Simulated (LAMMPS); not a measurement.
Simulation of a symmetric tilt boundary about [1-10] in Ge (diamond structure), boundary plane (332).

Level of theory: classical MD, pair style tersoff, file SiCGe.tersoff (SiCGe.tersoff-Si(D)-Ge); code LAMMPS.

Σ11, energy 0.95 J/m² at 0 K; heated in steps, 60 ps sampled at each, free outer surfaces; the grains kept their order at every step.

```
T (K)  disordered width (Å)  disordered share in the grains
-----  --------------------  ------------------------------
606                     1.0                            0.00
848                     1.2                            0.00
969                     1.4                            0.00
1090                    [?]                            0.00
1175                    [?]                            0.00
```

**Question.** Some entries are withheld; supply them.

**Answer.** 
- 1175, disordered width (Å): 1.6
- 1090, disordered width (Å): 1.5
